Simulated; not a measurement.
Consider a (001) superlattice of 4 unit cells of SrSnO3 and 4 of LaScO3 (both in the cubic perovskite type), in-plane lattice that of SrSnO3; the last plane of LaScO3 is replaced by that of SrSnO3, so both interfaces are alike; the cell holds Sr4O24Sn5La4Sc3 (SrSnO3 and LaScO3 held in this type, which need not be the stable form; untilted and non-polar, as the cell's symmetry holds it, where a distortion can lie lower).

All values below come from PBE (plane waves to 420 eV, PAW). Scalar-relativistic, without spin–orbit coupling. Its k-point mesh 9×9×1, Fermi–Dirac width 0.05 eV.

Q: Predict its period and gap.

A: 
- period: 33.16 Å
- in-plane lattice vector: 4.107 Å
- strain of bulk LaScO3 held on this lattice, in plane and along the normal: +0.89 %, then -0.41 %
- PBE gap of the superlattice by band count: none; the cell is metallic, since both interfaces are LaO/SnO2 and the four LaO planes against three ScO2 planes leave one electron per cell beyond filled bands (electron doping, not a closed gap of either material)…
- band offsets: not given, since the middle of a layer isn't like its bulk (the averaged potential bends, or planes rumple or pair)
